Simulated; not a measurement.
```yaml
crystal:
  lattice:
    - [0.00000, 5.58915, 5.58915]
    - [5.58801, 0.00096, 5.58818]
    - [5.58801, 5.58818, 0.00096]
  atoms:
    - { symbol: Zn, position: [0.98889, 0.00395, 0.00395] }
    - { symbol: Zn, position: [0.99261, 0.99346, 0.50649] }
    - { symbol: Zn, position: [0.99261, 0.50649, 0.99346] }
    - { symbol: Zn, position: [0.00322, 0.50395, 0.50395] }
    - { symbol: Zn, position: [0.50939, 0.99637, 0.99637] }
    - { symbol: Zn, position: [0.50744, 0.00649, 0.49346] }
    - { symbol: Zn, position: [0.50744, 0.49346, 0.00649] }
    - { symbol: Zn, position: [0.49787, 0.49637, 0.49637] }
    - { symbol: Se, position: [0.12575, 0.12503, 0.12503] }
    - { symbol: Se, position: [0.12558, 0.12442, 0.62442] }
    - { symbol: Se, position: [0.12558, 0.62442, 0.12442] }
    - { symbol: S, position: [0.12598, 0.62504, 0.62504] }
    - { symbol: S, position: [0.62394, 0.12504, 0.12504] }
    - { symbol: S, position: [0.62476, 0.12524, 0.62524] }
    - { symbol: S, position: [0.62476, 0.62524, 0.12524] }
    - { symbol: Se, position: [0.62419, 0.62503, 0.62503] }
```

The mixing enthalpy is taken against the end members in the zinc blende type, relaxed in the same cell and mesh.

These are PBE (plane waves to 420 eV, PAW) values and carry that method's errors. Scalar-relativistic, without spin–orbit coupling; PBE gaps are too small against experiment. Its k-point mesh 4×4×4, Fermi–Dirac width 0.01 eV.

Give the composition and order of this alloy cell, and its volume, bond lengths, mixing enthalpy and gap.

A 16-atom cell of Zn(S,Se) started in the zinc blende structure, site fractions S 0.500, Se 0.500, short-range order -0.17 in the first shell of the mixed sites (0 is random, a negative value favours unlike neighbours), space group Ima2 at the end, an ordered arrangement that its symmetry holds.
| Quantity | Value |
|---|---|
| volume per atom | 21.81 Å³ |
| Se–Zn bonds | 2.460 Å on average, from 2.447 to 2.476 (16) |
| S–Zn bonds | 2.381 Å on average, from 2.355 to 2.401 (16) |
| mixing enthalpy per site of the mixed sublattice | 23 meV |
| departure of the mean lattice parameter from Vegard's line | under 0.15 %, inside the noise of the relaxations |
| PBE gap over the mesh and listed points off it | 1.42 eV |
| gap bowing from this cell (PBE) | 0.6 eV |
